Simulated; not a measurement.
```
CELL_PARAMETERS angstrom
      3.83252     0.00000     0.00000
      0.00000     3.83252     0.00000
      0.00000     0.00000    28.14486
ATOMIC_POSITIONS crystal
  Cd 0.00000 0.00000 0.00765
  S  0.50000 0.50000 0.00725
  Cd 0.50000 0.50000 0.10421
  S  0.00000 0.00000 0.10510
  Cd 0.00000 0.00000 0.20416
  S  0.50000 0.50000 0.20362
  Cd 0.50000 0.50000 0.30226
  S  0.00000 0.00000 0.30265
  Cd 0.00000 0.00000 0.40160
  S  0.50000 0.50000 0.40121
  Cd 0.50000 0.50000 0.49971
  S  0.00000 0.00000 0.50025
  Cd 0.00000 0.00000 0.59965
  S  0.50000 0.50000 0.59877
  Cd 0.50000 0.50000 0.69622
  S  0.00000 0.00000 0.69661
  K  0.00000 0.00000 0.80579
  F  0.50000 0.50000 0.80081
  K  0.50000 0.50000 0.89807
  F  0.00000 0.00000 0.90306
```

All values below come from PBE (plane waves to 420 eV, PAW). Scalar-relativistic, without spin–orbit coupling; PBE gaps are too small against experiment. Its k-point mesh 8×8×1, Fermi–Dirac width 0.01 eV.

This cell holds two materials in layers. Name them, and give its gap.

A (001) superlattice of 8 layers of CdS and 2 of KF (both in the rock salt type), in-plane lattice that of KF; the cell holds Cd8S8K2F2 (CdS held in this type, which need not be the stable form).
- strain of bulk CdS held on this lattice, in plane and along the normal = -1.37 %, then +1.18 %
- PBE gap of the superlattice over the mesh and listed points off it = 0.22 eV
